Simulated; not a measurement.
Cell and atoms of molten Si30N38O3: The frame is taken from the liquid, at a set temperature of 3300 K (mean kinetic temperature of the stretch 3227 K), run with the CHGNet potential and a short-range wall. O and N atoms were pushed apart under 1.9 Å during the dynamics, to hinder bonds among them. The volume is set by the preparation, not predicted. It is a model cell: composition and starting density were chosen by hand, and all elements were melted together. Levels lie close to the Fermi energy in this frame, and no moments were tried. The stretch lasted under a few ps.

```
CELL_PARAMETERS angstrom
      9.30772     0.00000     0.00000
      0.00000     9.30772     0.00000
      0.00000     0.00000     9.30772
ATOMIC_POSITIONS crystal
  Si 0.42327 0.31790 0.48400
  Si 0.43664 0.94503 0.91532
  Si 0.82797 0.73604 0.24446
  Si 0.73525 0.37466 0.31668
  Si 0.10862 0.01972 0.95215
  Si 0.33271 0.92119 0.18743
  Si 0.21266 0.58212 0.25801
  Si 0.42950 0.58132 0.60870
  Si 0.42711 0.58304 0.90331
  Si 0.00080 0.22798 0.75753
  Si 0.68275 0.74927 0.90198
  Si 0.84289 0.16272 0.05903
  Si 0.79702 0.94776 0.49914
  Si 0.99740 0.99000 0.21424
  Si 0.94460 0.73152 0.97803
  Si 0.22583 0.22219 0.27475
  Si 0.61893 0.32524 0.89886
  Si 0.92959 0.64488 0.52588
  Si 0.20988 0.97804 0.37612
  Si 0.22150 0.69743 0.50952
  Si 0.74889 0.47226 0.06147
  Si 0.62065 0.70308 0.31747
  Si 0.95828 0.35608 0.50462
  Si 0.26268 0.98010 0.66359
  Si 0.52086 0.10776 0.72721
  Si 0.33542 0.27279 0.02320
  Si 0.10124 0.49390 0.00971
  Si 0.08981 0.50893 0.75049
  Si 0.73981 0.25754 0.56913
  Si 0.54150 0.02255 0.40691
  N  0.76580 0.74856 0.48039
  N  0.47485 0.76252 0.96305
  N  0.96445 0.53728 0.88965
  N  0.87155 0.49827 0.57900
  N  0.44099 0.21886 0.85999
  N  0.34816 0.70183 0.24674
  N  0.83617 0.02783 0.17578
  N  0.67710 0.09245 0.48711
  N  0.90605 0.38916 0.32061
  N  0.14956 0.06771 0.75897
  N  0.11812 0.35125 0.67385
  N  0.96703 0.19005 0.94015
  N  0.93186 0.88568 0.32870
  N  0.81047 0.78939 0.07228
  N  0.55132 0.87551 0.29524
  N  0.06773 0.60505 0.40185
  N  0.03980 0.86094 0.90143
  N  0.76276 0.29949 0.08095
  N  0.16548 0.27310 0.10588
  N  0.26203 0.89037 0.51015
  N  0.49067 0.41872 0.99750
  N  0.26148 0.48730 0.91334
  N  0.88689 0.21203 0.60418
  N  0.15259 0.87089 0.23500
  N  0.04664 0.62602 0.13467
  N  0.28333 0.97986 0.02001
  N  0.44389 0.61176 0.35972
  N  0.43849 0.92951 0.71349
  N  0.69874 0.56933 0.92614
  N  0.69160 0.89834 0.82959
  N  0.65247 0.28754 0.72891
  N  0.68864 0.53240 0.22742
  N  0.60450 0.33681 0.44417
  N  0.41995 0.11195 0.53542
  N  0.09136 0.66378 0.65973
  N  0.68388 0.03184 0.88754
  N  0.08191 0.11256 0.33022
  N  0.35913 0.09138 0.25818
  O  0.39008 0.38046 0.61809
  O  0.52804 0.60086 0.75854
  O  0.25879 0.37167 0.37586
```

Level of theory: PBE, scalar-relativistic without spin-orbit coupling (plane waves to 420 eV, PAW). Sampling: the zone centre alone; Fermi-Dirac width 0.1 eV; no spin polarisation. One k-point is coarse where levels lie close to the Fermi energy, as here: forces can move by some tenths of an eV/Å on a denser mesh.

Q: What static pressure (without the ions' kinetic part) does the frame have on this sampling and cutoff?

A: 8.95 GPa

Q: Give the DFT forces beside those of the CHGNet potential, and the mean absolute difference of the components.

A: 
```csv
atom,Fx,Fy,Fz,Fx CHGNet,Fy CHGNet,Fz CHGNet
Si1,1.72,-6.97,-9.71,1.92,-6.47,-9.97
Si2,0.25,-2.29,-0.78,-0.53,-1.95,-0.62
Si3,5.21,2.59,0.16,3.32,1.44,0.68
Si4,-2.98,1.57,-0.16,-2.21,0.96,-0.04
Si5,-0.43,-0.51,-3.21,-0.27,-0.59,-2.59
Si6,1.43,-4.00,-2.63,0.80,-2.92,-0.87
Si7,-5.74,0.82,0.28,-4.46,1.50,0.00
Si8,-0.93,-1.05,-1.73,-0.07,-1.73,-0.05
Si9,0.42,-0.77,4.26,0.47,-0.12,2.57
Si10,2.87,-2.64,-0.69,2.19,-2.05,-0.17
Si11,-2.35,-4.63,5.47,-2.34,-4.44,5.33
Si12,2.47,-8.96,-0.76,2.47,-8.35,-0.74
Si13,3.37,-3.32,-1.60,1.74,-2.03,-2.39
Si14,4.62,2.04,-0.82,5.48,2.20,-1.37
Si15,4.98,-2.09,-1.02,5.00,-1.90,-0.93
Si16,-2.86,0.73,-0.30,-1.88,0.79,-0.26
Si17,-3.87,-0.48,-0.99,-1.45,-0.15,-0.37
Si18,2.04,3.65,-0.34,2.06,2.51,-1.09
Si19,-4.30,3.05,-2.08,-2.39,2.46,-3.10
Si20,-2.94,-0.76,2.68,-2.42,-0.35,0.90
Si21,-0.78,4.04,1.65,-0.43,2.45,0.91
Si22,-4.37,-1.84,2.69,-2.42,-1.18,1.47
Si23,2.63,2.37,-0.58,1.47,1.74,-0.73
Si24,3.43,1.21,0.06,2.34,0.49,-0.15
Si25,-0.14,1.48,-0.17,0.14,1.32,-0.34
Si26,2.18,2.24,-4.54,1.21,1.49,-2.61
Si27,0.19,0.54,2.45,-0.02,0.32,1.37
Si28,-0.58,1.77,0.29,-0.09,1.17,1.19
Si29,-13.51,2.73,-0.04,-12.37,2.87,-1.02
Si30,-5.15,-0.54,-2.16,-3.48,-0.66,-1.39
N31,-0.85,0.64,0.51,-0.26,0.47,-0.17
N32,1.10,-0.27,0.02,1.07,-0.40,-0.22
N33,1.32,-0.56,0.22,1.20,0.11,0.94
N34,-2.78,-5.23,1.83,-2.21,-4.28,1.95
N35,-0.54,-1.79,2.51,-0.96,-2.11,1.94
N36,0.98,-0.63,2.18,2.77,-2.03,3.28
N37,-3.40,4.96,-3.68,-3.31,2.15,-1.89
N38,3.94,-1.78,0.71,4.32,-1.40,0.94
N39,2.92,-2.71,2.34,2.53,-2.46,2.07
N40,-2.41,2.24,1.86,-2.35,2.32,1.51
N41,-2.21,-1.46,-0.71,-2.51,-1.41,-1.13
N42,2.85,-0.84,-4.00,2.81,-1.32,-4.18
N43,-5.14,-6.14,7.30,-5.39,-4.97,6.52
N44,-2.83,-1.02,-0.92,-3.49,-0.54,-0.97
N45,-0.99,2.51,0.62,-1.39,1.24,0.15
N46,4.85,0.88,-0.66,3.87,1.74,0.10
N47,-0.40,-0.50,0.83,-0.81,-0.16,1.02
N48,-6.32,6.68,0.44,-6.59,7.03,0.61
N49,2.22,1.70,-1.38,2.55,1.72,-1.36
N50,-1.04,-4.87,1.64,-0.64,-4.52,1.73
N51,0.39,1.58,1.60,-0.04,0.79,2.25
N52,-2.00,1.45,-1.43,-1.97,1.25,-1.03
N53,11.41,-3.50,2.52,11.20,-3.15,2.83
N54,2.81,0.69,-0.66,1.56,0.65,-0.63
N55,1.21,-1.30,-0.85,0.91,-1.60,-0.83
N56,1.70,0.45,-2.34,1.10,1.14,-1.70
N57,2.59,0.98,-0.52,-0.84,2.85,-2.29
N58,-0.61,0.82,4.08,-0.38,1.01,3.28
N59,0.39,-0.24,-1.28,0.54,0.22,-0.87
N60,2.39,5.05,-2.71,1.21,8.17,-1.02
N61,0.14,-1.33,-1.14,0.14,-1.61,-1.10
N62,0.37,0.49,-0.41,-0.35,1.52,0.00
N63,1.39,1.06,-1.56,1.05,0.58,-1.04
N64,-0.27,3.24,0.22,0.14,2.62,0.33
N65,0.37,2.34,-1.80,0.84,1.68,-1.96
N66,-3.31,-1.98,-1.91,-0.89,-4.03,-2.16
N67,2.55,1.95,2.35,2.03,1.38,1.52
N68,1.45,0.21,2.63,1.02,0.34,2.31
O69,-1.74,8.82,9.92,-2.30,8.52,9.81
O70,-1.74,-0.25,-3.71,-2.03,-0.28,-4.03
O71,2.37,-2.27,-0.37,2.05,-2.06,-0.15
```
(forces in eV/Å)
Mean absolute difference 0.621 eV/Å against an r.m.s. DFT component of 3.04 eV/Å.
